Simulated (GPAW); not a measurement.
Input and output of a relaxation of the atoms for CdSe (R3m, 2 atoms in the cell) (GPAW).

Computed with LDA (Perdew-Wang 92), GPAW PAW datasets LDA (gpaw-data 1.0.1) (plane waves; GPAW 25.7.0).

The change in words: one atom moved by 0.15 angstrom; task: single point → relaxation of the atoms at fixed cell, with BFGS and fmax = 0.05 eV/Å. Reference geometry:
```
CdSe
1.0
    0.00000     3.04013     3.04013
    3.04013     0.00000     3.04013
    3.04013     3.04013     0.00000
Cd Se
1 1
Direct
  0.00000   0.00000   0.00000
  0.25000   0.25000   0.25000
```

Reference input (self-consistent single point, DFT LDA (Perdew-Wang 92), plane waves, GPAW PAW datasets LDA (gpaw-data 1.0.1)): mode = pw; ecut = 550 eV; xc = LDA; kpts = 6 6 6; mesh shift (steps) = 0 0 0; occupations.name = fermi-dirac; occupations.width = 0.01 eV; nbands = -8; convergence.density = 1e-05 e/electron; convergence.energy = 1e-05 eV/electron; convergence.bands = -6; symmetry.symmorphic = false. This run's input differs from it in these lines:

```diff
@@ -1,2 +1,3 @@
 from ase import Atoms
+from ase.optimize import BFGS
 from ase.units import GPa
@@ -8,3 +9,3 @@
                     [3.040125, 3.040125, 0.000000]],
-              scaled_positions=[[0.000000, 0.000000, 0.000000],
+              scaled_positions=[[0.014243, 0.014243, 0.014243],
                                 [0.250000, 0.250000, 0.250000]],
@@ -24,2 +25,8 @@
 
+opt = BFGS(atoms, logfile='-')
+converged = opt.run(fmax=0.05, steps=40)
+print('Relaxation converged:', converged)
+print('Cell:', atoms.cell.cellpar().round(4))
+print(atoms.get_scaled_positions().round(5))
+
 energy = atoms.get_potential_energy()
```

Output (repeated stretches shortened):

```
     iter     time        total  log10-change:
                         energy   eigst   dens
iter:   1 --:--:--    -7.248147   +0.35
iter:   2 --:--:--    -7.174047   -1.24  -1.20
iter:   3 --:--:--    -6.911270   -1.49  -1.24
iter:   4 --:--:--    -6.906794   -3.28  -1.64
iter:   5 --:--:--    -6.900398   -2.76  -1.68
iter:   6 --:--:--    -6.893706   -3.76  -2.41
iter:   7 --:--:--    -6.892499   -4.27  -2.78
iter:   8 --:--:--    -6.892267   -4.14  -2.94
iter:   9 --:--:--    -6.892260   -6.10  -3.35
iter:  10 --:--:--    -6.892178c  -4.98  -3.41
iter:  11 --:--:--    -6.892176c  -6.82  -4.09
iter:  12 --:--:--    -6.892176c  -7.70c -4.27
iter:  13 --:--:--    -6.892176c  -8.11c -4.25
iter:  14 --:--:--    -6.892176c  -8.76c -4.26
iter:  15 --:--:--    -6.892176c  -7.71c -4.25
iter:  16 --:--:--    -6.892176c  -8.14c -4.48
   [... 2 lines left out ...]
iter:  19 --:--:--    -6.892176c  -8.97c -4.69
iter:  20 --:--:--    -6.892176c  -9.70c -4.75
iter:  21 --:--:--    -6.892176c  -9.53c -4.79
iter:  22 --:--:--    -6.892176c  -7.95c -4.96
iter:  23 --:--:--    -6.892176c -10.00c -5.67c
Converged after 23 iterations.

Dipole moment: (-5.139076, -5.139076, -5.139076) |e|*Ang

Energy contributions relative to reference atoms: (reference = -218053.140292)

Kinetic:        +16.301995
Potential:      -14.770805
External:        +0.000000
XC:              -8.470528
Entropy (-ST):   -0.000000
Local:           +0.047162
SIC:             +0.000000
--------------------------
Free energy:     -6.892176
Extrapolated:    -6.892176

Showing only first 2 kpts
 Kpt  Band  Eigenvalues  Occupancy
  0     7      3.38823    2.00000
  0     8      3.38823    2.00000
  0     9      3.69319    0.00000
  0    10      9.06522    0.00000

  1     7      2.14675    2.00000
  1     8      2.94073    2.00000
  1     9      6.04476    0.00000
  1    10      8.59744    0.00000

Fermi level: 3.54431

Gap: 0.305 eV
Transition (v -> c):
   [... lines left out ...]
Atomic positions and initial magnetic moments
Free energy:     -6.914534
Fermi level: 3.53424
Gap: 0.305 eV
Atomic positions and initial magnetic moments
Free energy:     -6.953416
Fermi level: 3.50701
Gap: 0.316 eV
Atomic positions and initial magnetic moments
Free energy:     -6.955554
   [... lines left out ...]

BFGS:    3 --:--:--       -6.955554        0.032635
Relaxation converged: True
Cell: [ 4.2994  4.2994  4.2994 60.     60.     60.    ]
[[0.00746 0.00746 0.00746]
 [0.25679 0.25679 0.25679]]
Energy (eV): -6.955554
Stress tensor:
     0.013449    -0.000394    -0.000394
    -0.000394     0.013449    -0.000394
    -0.000394    -0.000394     0.013449
Stress (GPa, Voigt): [ 2.1547  2.1547  2.1547 -0.0631 -0.0631 -0.0631]
```

The run converged. GPAW prints stress with tension positive. 

Summary of the result:
Free energy E − TS (from the program's reference atoms): -6.9556 eV
Top of the valence band (on the code's own zero): 3.34 eV
Gap on the k-point mesh: 0.32 eV
Pressure: -2.15 GPa
Largest force (vector length): 0.033 eV/Å
Relaxation steps: 3

The starting cell has typed, rounded lattice constants, without a prior relaxation at this level. Its lattice was rescaled by up to half a per cent. For this run, on top of that: one atom moved by 0.15 angstrom. The relaxation keeps the symmetry of its start, so its end need not be a minimum.

Cost on one core of a shared machine: roughly 70 s.
